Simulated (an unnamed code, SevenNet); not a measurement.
For TeO2 (P4₁2₁2, No. 92, 12 atoms in the cell; start mp-561224), the machine-learned potential SevenNet-0 (trained on PBE and PBE+U data) gives:

```
Property               Value
-------------------  -------
lattice parameter a  4.996 Å
lattice parameter c  7.603 Å
```

Task: What does LDA in the unnamed code (plane waves, PAW) give for the same quantities?

Result: 
- lattice constant a: 4.744 Å (drops by 5.0 %)
- lattice parameter c: 7.372 Å (shrinks by 3.0 %)

Changes are worked out from the printed values.

Unless a cell is named, each level is at its own relaxed cell (SevenNet-0 15.81, LDA 13.82 Å³/atom).

Caveats: the relaxation could not lower the start's symmetry, so the cell can be a saddle point above a distorted one (LDA). The unnamed code's density-functional and Hartree–Fock values are scalar-relativistic unless marked +SOC, with PAW data made under PBE.

A start named mp-… is a Materials Project structure, which need not be a measured phase.

The unnamed code is a quantum-chemistry and plane-wave program.
